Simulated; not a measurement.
Starting geometry of a relaxation of a model of amorphous Hf33O66 on monolayer 1H MoS2 (0001), as a machine-learned potential (CHGNet) left it. It is a model cell: composition and starting density were chosen by hand.

```xyz
135
Lattice="9.5540 0.0000 0.0000 0.0000 11.0320 0.0000 0.0000 0.0000 20.8781" Properties=species:S:1:pos:R:3 pbc="T T T"
Mo     9.5509     1.8338     1.8892
Mo     1.5944     4.5882     1.9266
Mo     0.0018     7.3422     1.9490
Mo     1.5948    10.0985     1.8923
Mo     3.1804     1.8274     1.8816
Mo     4.7752     4.5841     1.9182
Mo     3.1922     7.3436     1.9407
Mo     4.7773    10.0990     1.9010
Mo     6.3603     1.8291     1.8879
Mo     7.9584     4.5824     1.9401
Mo     6.3676     7.3390     1.9504
Mo     7.9602    10.1007     1.9096
S      1.5897     0.9078     0.3060
S      9.5529     3.6864     0.3545
S      1.5996     6.4397     0.3859
S      9.5501     9.1696     0.3524
S      4.7697     0.9052     0.3144
S      3.1842     3.6780     0.3349
S      4.7831     6.4277     0.3690
S      3.1919     9.1646     0.3257
S      7.9517     0.9076     0.3302
S      6.3687     3.6793     0.3439
S      7.9558     6.4131     0.3963
S      6.3734     9.1605     0.3519
S      1.5919     0.9099     3.4481
S      0.0050     3.6521     3.4828
S      1.6031     6.4208     3.5062
S      0.0112     9.1805     3.4625
S      4.7686     0.9065     3.4480
S      3.1851     3.6482     3.4728
S      4.7744     6.4120     3.5072
S      3.1865     9.1991     3.4783
S      7.9538     0.9190     3.4457
S      6.3570     3.6519     3.4869
S      7.9585     6.4200     3.5189
S      6.3620     9.1975     3.4891
Hf     3.4325     1.3854     8.0818
Hf     0.8145     4.1129    17.0130
Hf     6.5889     0.2442     9.6163
Hf     4.2489     5.7183    16.1449
Hf     3.5495    10.7119    10.8254
Hf     5.6353    10.7067    16.1650
Hf     7.7343     1.9813    17.1966
Hf     0.4691     7.3140    17.5481
Hf     1.6135     6.8799    14.6962
Hf     1.6442     3.6396    13.7282
Hf     3.9852     2.1235    17.2925
Hf     4.0758     7.1341    10.4806
Hf     5.3250     2.8364    13.9664
Hf     7.4892     5.2092    14.9613
Hf     8.5624     9.1143     7.4061
Hf     6.3178     3.1321     7.3756
Hf     4.0726     8.8342    13.7729
Hf     9.4903     4.3176     8.2616
Hf     3.6030     3.2949    11.0154
Hf     3.4165     8.8501    17.5652
Hf     7.1715     7.5168    11.8086
Hf     0.5596     5.4685    11.2702
Hf     1.3878    10.7214    13.2880
Hf     1.2637     0.2307    17.3031
Hf     6.1332     6.3807     8.0968
Hf     8.5260     9.5883    15.0097
Hf     3.0514     5.0885     8.1621
Hf     7.4570     2.9890    11.1855
Hf     9.3580     1.0866     7.1002
Hf     8.6577     1.8912    14.1181
Hf     6.9384    10.6529    12.5117
Hf     1.0982     8.4882    10.4036
Hf     6.4676     7.8133    17.6288
O      6.5018     2.3574     9.2319
O      7.6335     0.4938    15.6617
O      3.7248     6.9240    14.4599
O      5.5804     3.3996    11.8076
O      1.1320     1.6513    13.3300
O      8.6676     3.4103    12.7990
O      7.7332     8.7797    13.3266
O      2.1377     6.9690    11.2552
O      7.5953     4.9447     7.7562
O      5.3709     4.6539    14.7062
O      9.0839     7.3218    11.1207
O      5.3683     0.2847    11.3487
O      8.6379     3.5905    17.8087
O      3.8881     5.1509    10.3235
O      1.1611     5.6197    18.2407
O      7.8799     1.0522    11.0142
O      1.9338     8.6747    13.7267
O      1.9332     2.2950    17.3974
O      0.8376    10.7681    15.4206
O      0.3713     3.0098    15.2777
O      0.0740     2.4305     8.6022
O      8.8303    10.9428    13.3795
O      4.6544    10.9739     8.8953
O      0.4519     8.5285     8.5586
O      2.3973     7.2750    16.5785
O      4.8680     1.9318     6.8504
O      9.0611     0.7419    17.9736
O      5.7028    10.1831    14.1123
O      8.2594     7.6231    18.3505
O      7.0106     7.8979     7.2220
O      7.1061     9.5174    10.7835
O      0.8979     5.5721    13.3235
O      6.4123     6.3164    16.2378
O      6.7797     1.6040    13.2647
O      3.1380     8.9197    10.0021
O      8.0636    10.8532     8.3016
O      5.0272     7.9787    12.1465
O      1.2585     5.4825     9.3326
O      1.5148     4.6241     6.9943
O      2.3658     4.8163    15.4067
O      0.1058     8.0817    15.6034
O      5.0427     4.8060     7.2942
O      4.3100     4.0369    17.2595
O      7.0032     9.0724    16.1594
O      9.2875     5.6576    15.9463
O      5.8924     1.3525    17.6749
O      3.4939     2.9773    13.1948
O      1.7633     3.8606    11.6129
O      7.9238     2.3551     6.5126
O      1.4058     9.2484    17.9642
O      4.5471     7.0796    17.7915
O      6.2195     6.7530    10.0784
O      3.2818     0.0837    17.6288
O      9.2062    10.3255     6.0861
O      4.1069     6.9190     8.4050
O      3.3874     3.2498     8.8294
O      2.9148     1.4366    10.3046
O      4.5928     1.5500    15.4459
O      1.8073     0.8936     7.1600
O      8.6124     4.4297    10.3015
O      3.9964     9.4265    15.7463
O      5.3841     9.5530    17.9399
O      1.2385    10.2486    11.3141
O      7.3720     6.0493    13.1821
O      3.3599    10.5992    12.8757
O      7.3115     3.1272    15.3488
```

All values below come from PBE, scalar-relativistic without spin-orbit coupling (plane waves to 420 eV, PAW). Sampling: the zone centre alone; Fermi-Dirac width 0.05 eV; no spin polarisation; no dispersion correction, though the layer and the film are held together largely by dispersion. The cell is held.

Bonds are counted up to Mo-Mo 3.04 Å, Mo-S 2.67 Å, Mo-Hf 3.19 Å, Mo-O 2.42 Å, S-S 2.46 Å, S-Hf 2.83 Å, S-O 2.05 Å, Hf-Hf 3.34 Å, Hf-O 2.76 Å, O-O 1.58 Å. Two atoms other than O that share two O atoms don't count as bonded, nor two that share one unless they lie closer than Mo-Mo 2.95 Å, Mo-S 2.60 Å, Mo-Hf 3.10 Å, S-S 2.25 Å, S-Hf 2.75 Å, Hf-Hf 3.25 Å.

Q: What does the relaxation do?

A: The energy falls by 5 meV/atom in 13 steps, and the largest force component goes from 0.69 to 0.018 eV/Å. Self-consistency was reached. Stress components of up to 0.6 GPa stay. Mean coordination at one set of cut-offs (metal atoms count anions alone where O, N, F or Cl are present; crystal and film together): S 3.00 to 3.00, Hf 5.79 to 5.82, O 2.89 to 2.91.

Q: How do the atoms move (Å, apart from the cell's own change and a common shift)?

A: 
```csv
atom,dx,dy,dz
S15,0.13,-0.67,-0.06
S14,0.13,-0.67,-0.05
Mo3,0.13,-0.66,-0.08
Mo1,0.13,-0.67,-0.04
S18,0.13,-0.66,-0.05
S36,0.13,-0.66,-0.08
Mo2,0.13,-0.66,-0.06
Mo11,0.13,-0.66,-0.09
S32,0.13,-0.66,-0.06
Mo10,0.13,-0.66,-0.07
Mo7,0.13,-0.66,-0.08
Mo12,0.13,-0.66,-0.06
Mo9,0.13,-0.66,-0.05
S22,0.14,-0.66,-0.05
S33,0.12,-0.66,-0.05
Mo5,0.13,-0.66,-0.03
Mo6,0.13,-0.65,-0.07
S35,0.13,-0.65,-0.09
S23,0.14,-0.65,-0.09
S19,0.13,-0.65,-0.07
S21,0.13,-0.65,-0.04
S27,0.13,-0.65,-0.07
S16,0.14,-0.65,-0.04
S25,0.13,-0.65,-0.04
Mo4,0.12,-0.65,-0.04
S29,0.13,-0.65,-0.03
S31,0.13,-0.64,-0.08
Mo8,0.12,-0.65,-0.05
S26,0.13,-0.64,-0.06
S28,0.11,-0.65,-0.04
S13,0.12,-0.65,-0.02
S17,0.13,-0.64,-0.03
S34,0.13,-0.64,-0.08
S30,0.14,-0.64,-0.06
S24,0.11,-0.64,-0.06
S20,0.11,-0.63,-0.04
O128,0.00,0.35,-0.13
O113,-0.07,0.31,0.13
O102,-0.08,0.32,0.00
O97,-0.10,0.29,0.04
O127,-0.06,0.30,0.06
O114,-0.07,0.25,0.16
O118,0.03,0.27,-0.13
O106,-0.04,0.30,-0.01
O71,-0.10,0.28,0.04
Hf42,-0.18,0.22,0.09
O112,-0.10,0.27,0.07
Hf50,-0.08,0.27,0.05
Hf62,-0.10,0.26,0.06
O86,-0.07,0.28,0.04
O103,-0.02,0.28,-0.01
O88,-0.11,0.25,0.06
O89,-0.03,0.27,0.06
O101,-0.08,0.26,0.05
O76,-0.11,0.25,0.04
Hf37,0.01,0.26,-0.09
Hf69,-0.07,0.25,0.09
O115,-0.10,0.21,0.14
O135,-0.03,0.26,0.05
Hf45,-0.05,0.27,0.01
O110,-0.10,0.25,0.03
O84,-0.09,0.22,0.12
Hf41,-0.05,0.26,-0.03
O131,-0.12,0.19,0.15
O81,-0.05,0.26,0.00
Hf46,-0.05,0.26,0.04
Hf40,-0.09,0.25,0.05
O121,-0.03,0.26,0.00
O126,-0.05,0.26,-0.01
O74,-0.01,0.25,0.09
Hf47,-0.06,0.25,0.06
O117,-0.01,0.26,0.04
O95,0.00,0.24,-0.10
Hf66,-0.03,0.25,0.07
O132,-0.07,0.25,0.01
Hf65,-0.02,0.26,-0.02
Hf51,-0.02,0.25,-0.05
Hf68,-0.05,0.26,-0.01
Hf67,-0.06,0.25,0.01
Hf59,-0.04,0.26,0.00
Hf48,-0.03,0.26,-0.01
O79,-0.04,0.25,0.03
O73,-0.04,0.25,-0.01
O124,-0.02,0.25,-0.01
O108,-0.02,0.25,0.00
O104,-0.07,0.24,-0.02
Hf61,-0.01,0.25,-0.02
O105,-0.04,0.24,-0.06
O83,-0.04,0.25,-0.04
O116,-0.04,0.25,0.02
O129,-0.06,0.24,0.01
O134,-0.04,0.25,-0.02
Hf55,-0.03,0.25,-0.01
Hf57,-0.03,0.25,0.02
Hf53,-0.06,0.24,0.01
O91,-0.06,0.24,0.03
Hf49,-0.05,0.24,0.02
Hf52,0.02,0.24,-0.05
O111,-0.01,0.24,-0.04
O80,-0.03,0.24,0.02
O72,-0.09,0.23,-0.03
Hf39,-0.04,0.24,-0.01
O123,0.07,0.23,-0.04
O122,0.03,0.19,-0.15
O100,-0.04,0.24,0.01
Hf38,-0.07,0.20,0.12
Hf63,0.01,0.24,-0.02
O92,-0.05,0.23,-0.01
O133,-0.03,0.24,0.02
O87,-0.06,0.19,0.13
O70,-0.03,0.23,-0.05
O98,-0.10,0.14,0.16
O125,0.01,0.24,-0.03
Hf54,-0.01,0.24,0.00
O93,-0.06,0.22,-0.01
O99,-0.01,0.22,-0.07
O78,-0.02,0.23,0.01
O77,-0.04,0.23,-0.01
Hf58,-0.04,0.23,0.02
O90,-0.03,0.23,-0.01
Hf64,-0.02,0.22,0.04
O75,0.02,0.22,0.02
O85,-0.06,0.22,-0.01
Hf43,-0.10,0.18,0.09
O109,-0.04,0.22,0.02
Hf44,-0.15,0.16,0.03
O120,-0.06,0.19,0.09
O119,-0.06,0.19,0.08
Hf60,-0.06,0.18,0.06
O82,-0.03,0.14,0.12
O96,-0.08,0.16,0.05
Hf56,-0.07,0.16,0.07
O107,-0.01,0.18,0.02
O94,-0.06,0.15,0.06
O130,-0.01,0.07,0.05
```
